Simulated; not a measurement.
Start of a relaxation of (AlSb)8/(MgTe)4 zinc blende (110) superlattice on AlSb (MgTe held in this type, which need not be the stable form) (the substrate's cell is 0.1 % off cubic on its mesh, so the two in-plane strains differ):

```xyz
24
Lattice="4.4035 0.0000 0.0000 0.0000 6.2199 0.0000 0.0000 0.0000 27.0942" Properties=species:S:1:pos:R:3 pbc="T T T"
Al     0.0000     0.0000     0.0000
Sb     2.2018     1.5550     0.0000
Al     2.2018     3.1099     2.2018
Sb     0.0000     4.6649     2.2018
Al     0.0000     0.0000     4.4035
Sb     2.2018     1.5550     4.4035
Al     2.2018     3.1099     6.6053
Sb     0.0000     4.6649     6.6053
Al     0.0000     0.0000     8.8071
Sb     2.2018     1.5550     8.8071
Al     2.2018     3.1099    11.0089
Sb     0.0000     4.6649    11.0089
Al     0.0000     0.0000    13.2106
Sb     2.2018     1.5550    13.2106
Al     2.2018     3.1099    15.4124
Sb     0.0000     4.6649    15.4124
Mg     0.0000     0.0000    17.6983
Te     2.2018     1.5550    17.6983
Mg     2.2018     3.1099    20.0683
Te     0.0000     4.6649    20.0683
Mg     0.0000     0.0000    22.4383
Te     2.2018     1.5550    22.4383
Mg     2.2018     3.1099    24.8083
Te     0.0000     4.6649    24.8083
```

Level of theory: PBE (plane waves to 420 eV, PAW). Scalar-relativistic, without spin–orbit coupling. Its k-point mesh 6×4×1, Fermi–Dirac width 0.01 eV.

Held fixed: cell quantities a, b, angles; free forces relaxed under 0.02 eV/Å.

Q: What does it relax into, and how much energy is released?

A: The energy falls by 0.256 eV, and the end has space group Pmn2_1, which the start had and the run cannot lower.

```xyz
24
Lattice="4.4035 0.0000 0.0000 0.0000 6.2199 0.0000 0.0000 0.0000 27.2220" Properties=species:S:1:pos:R:3 pbc="T T T"
Al     0.0000     0.0020     0.1157
Sb     2.2018     1.5089     0.0301
Al     2.2018     3.0067     2.2476
Sb     0.0000     4.5592     2.2298
Al     0.0000    -0.0912     4.4295
Sb     2.2018     1.4628     4.4524
Al     2.2018     3.0180     6.6512
Sb     0.0000     4.5726     6.6320
Al     0.0000    -0.0919     8.8339
Sb     2.2018     1.4626     8.8531
Al     2.2018     3.0187    11.0556
Sb     0.0000     4.5728    11.0328
Al     0.0000    -0.1032    13.2375
Sb     2.2018     1.4493    13.2553
Al     2.2018     3.1120    15.3694
Sb     0.0000     4.6189    15.4550
Mg     0.0000     0.0362    17.7176
Te     2.2018     1.7533    17.7182
Mg     2.2018     3.2459    20.1198
Te     0.0000     4.9149    20.1840
Mg     0.0000     0.1360    22.5873
Te     2.2018     1.8049    22.5230
Mg     2.2018     3.1462    24.9895
Te     0.0000     4.8633    24.9889
```
